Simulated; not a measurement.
Start from PbTiO$_{3}$ (space group P4mm, No. 99; a = 3.8604 Å, c = 4.2601 Å).

One thing is altered: hydrostatic tension (pressure −2 GPa).

Levels (PAW): PBEsol (420 eV, no spin-orbit coupling); r2SCAN (500 eV, without spin-orbit coupling); HSE06 (420 eV, without spin-orbit coupling).

At the geometry relaxed with PBEsol, these levels gave the following band gaps, in shuffled order: (a) 2.19 eV, (b) 3.12 eV, (c) 1.83 eV.

**Question.** Match each gap to its level.

**Answer.** (a) r2SCAN; (b) HSE06; (c) PBEsol.

Single points use the geometry relaxed with PBEsol. HSE06 was sampled on its mesh, a few special points and the semilocal edge points, so its gap is an upper bound. With Pb present, leaving out spin-orbit coupling can change the band edges. Load acts through the strain it causes; cell and atoms are relaxed under it. Whether these cells are dynamically stable was not tested. The final runs are not spin-polarised.
